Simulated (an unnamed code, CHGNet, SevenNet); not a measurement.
# How the equilibrium lattice constant a of MgF2 (P4₂/mnm, No. 136, 6 atoms in the cell; start mp-1072956) moves with the method

No measured value is used here.

```tsv
level (code)	value (Å)
CHGNet-r²SCAN	4.617
SevenNet-0	4.685
PBE (unnamed code)	4.699
r²SCAN (unnamed code)	?
r²SCAN+rVV10 (unnamed code)	4.605
```

### Question
What belongs in the gaps?

### Answer

- r²SCAN (unnamed code), value (Å): 4.622

The start was slightly orthorhombic (Pnnm), and under PBE and both learned potentials it relaxed to the tetragonal rutile structure. Cutoffs differ between the levels. The unnamed code's density-functional and Hartree–Fock values are scalar-relativistic unless marked +SOC, with PAW data made under PBE.

Machine-learned potentials (CHGNet-r²SCAN, SevenNet-0) are trained on DFT data: a solid inside that data is no test of them.

A start named mp-… is a Materials Project structure, which need not be a measured phase.
